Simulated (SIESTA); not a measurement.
Short convergence ladders for Cu (Fm-3m, 1 atom in the cell)

```xyz
1
Lattice="0.0000 1.8104 1.8104 1.8104 0.0000 1.8104 1.8104 1.8104 0.0000" Properties=species:S:1:pos:R:3 pbc="T T T"
Cu     0.0000     0.0000     0.0000
```

Base method: SIESTA 5.4.2 with GGA PBE, numerical atomic orbitals DZP, PseudoDojo PBE standard norm-conserving potentials (rewritten from UPF to PSML).

Base settings: XC.functional = GGA; XC.authors = PBE; potentials = PseudoDojo PBE standard; PAO.BasisSize = DZP; PAO.EnergyShift = 0.01 Ry; MeshCutoff = 350 Ry; kgrid.MonkhorstPack = 7 7 7; OccupationFunction = MP; OccupationMPOrder = 0; ElectronicTemperature = 1160.45 K.

**The width of Fermi-Dirac smearing**

In this ladder: kgrid.MonkhorstPack = 12 12 12; OccupationFunction = FD; OccupationMPOrder = default.

Narrow widths need finer meshes than wide ones, so the last steps can hold mesh noise.

Only quantities that move along the ladder and can be compared are tabulated; pressure is left out, as mesh noise can rule it at narrow widths, and the force on the single atom is zero by symmetry.

| ElectronicTemperature | free energy less the last step's (meV/atom) |
|---|---|
| 11604.5 K | -788.81 |
| 5802.26 K | -153.42 |
| 3481.36 K | -48.41 |
| 2320.9 K | -21.15 |
| 1160.45 K | -4.39 |
| 580.23 K | 0.00 |

Widest ElectronicTemperature that holds the free energy within 5 meV/atom: not settled: the last two steps still differ by 4.4 meV/atom, over half the tolerance, so the ladder does not show it.

**The width of Methfessel-Paxton smearing**

In this ladder: kgrid.MonkhorstPack = 12 12 12; OccupationMPOrder = 1.

Narrow widths need finer meshes than wide ones, so the last steps can hold mesh noise.

Only quantities that move along the ladder and can be compared are tabulated; pressure is left out, as mesh noise can rule it at narrow widths, and the force on the single atom is zero by symmetry.

```csv
ElectronicTemperature,free energy less the last step's (meV/atom)
5802.26 K,-0.91
3481.36 K,0.59
2320.9 K,0.63
1160.45 K,-0.05
580.23 K,0.00
```

Widest ElectronicTemperature that holds the free energy within 0.5 meV/atom of the last step, with all finer ones: 1160.45 K; the step before is off by 0.63 meV/atom. Differences this small can be mesh noise, so this width holds for this mesh only and a finer mesh could shift it.

On the base run: the starting cell has typed, rounded lattice constants, without a prior relaxation at this level. Its lattice was rescaled by up to half a per cent. Spin polarisation is off. Values carry the incompleteness of an atom-centred basis. Without a gap this mesh is coarse (it stands for a supercell whose shortest vector is 18 Å).

Left out of this page: 4 runs of the series outside the window shown, repeating another row's setting, or not comparable; 1 run of the series unsound by tests on forces, stress, charge or solver warnings.
